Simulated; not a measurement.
Take ZnCu₂SnS₄ (space group I-4, No. 82; a = 5.468 Å, c = 10.935 Å) as the base. Axes: x, y, z lie along a, b, c of the conventional cell.

Method: PBE (PAW, without spin-orbit coupling).

Modification: every lattice vector is stretched by 1.50 %; the atoms relax in the strained cell.

Question: Predict the stress tensor and what it implies for the stiffness.

Answer: Stress of the strained cell less that of the base (GPa, compression positive):
```
   -2.7     0.0     0.0
    0.0    -2.7     0.0
    0.0     0.0    -2.7
```

Then B = −ΔP/(ΔV/V₀) with ΔV/V₀ = 0.0457 gives secant stiffness values (nonlinear terms included at this strain): B (at held cell shape, above the free-shape value) ≈ 60 GPa.

As a check, the harmonic strain energy −½ V₀ Δσ:ε is 7.8 meV/atom; the computed energy rise is 8.3 meV/atom.

Stability against distortions was not tested. The final runs are not spin-polarised.
